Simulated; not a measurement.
# A computed series for HfO2: response to strain

The reference is HfO2 (space group P4_2/nmc, No. 137).

```
HfO2
1.0
    3.57698     0.00000     0.00000
    0.00000     3.57698     0.00000
    0.00000     0.00000     5.20360
Hf O
2 4
Direct
  0.00000   0.00000   0.00000
  0.50000   0.50000   0.50000
  0.00000   0.50000   0.19607
  0.00000   0.50000   0.69607
  0.50000   0.00000   0.30393
  0.50000   0.00000   0.80393
```

Cartesian axes are those of the cell as printed.

Strains are applied to the cell and any free atomic positions relax; under stress the whole cell relaxes.

Calculations: plane-wave PAW DFT at the r2SCAN level (unnamed code 500 eV), no spin-orbit coupling, earlier PAW set.

Notes on the quantities. pressure: mean of the normal stresses, compression positive.

| case | electron mass | pressure | volume per atom | band gap |
|---|---|---|---|---|
| base | 1.0 mₑ along c, 0.89 mₑ across (at Γ) | 0.00 GPa | 11.10 Å³ | 5.27 eV |
| isotropic strain −0.17 % | 1.0 mₑ along c, 0.89 mₑ across (at Γ) | 1.08 GPa | 11.04 Å³ | 5.27 eV |
| isotropic strain +4.93 % | (withheld) | -21.31 GPa | 12.82 Å³ | 4.78 eV |
| uniaxial strain ε_xx = +3.19 % | 1.9 mₑ along z, 0.62 mₑ across (at Γ) | -6.83 GPa | 11.45 Å³ | 5.03 eV |
| uniaxial strain ε_zz = +1.92 % | 1.0 mₑ along z, 0.93 mₑ across (at Γ) | (withheld) | 11.31 Å³ | 5.28 eV |
| uniaxial stress, 5 GPa tension along x | – | – | (withheld) | (withheld) |

### Question
What belongs in the blanks?

### Answer

- isotropic strain +4.93 %, electron mass: 2.2 mₑ along c, 0.63 mₑ across (at Γ)
- uniaxial strain ε_zz = +1.92 %, pressure: -2.65 GPa
- uniaxial stress, 5 GPa tension along x, volume per atom: 11.18 Å³
- uniaxial stress, 5 GPa tension along x, band gap: 5.18 eV

With Hf present, leaving out spin-orbit coupling can change the band edges. Masses are band curvatures over ±0.01 Å⁻¹ around the edge. Beyond what the load breaks, stability against distortions was not tested. This is not the structure that HfO2 has at room temperature and ambient pressure.
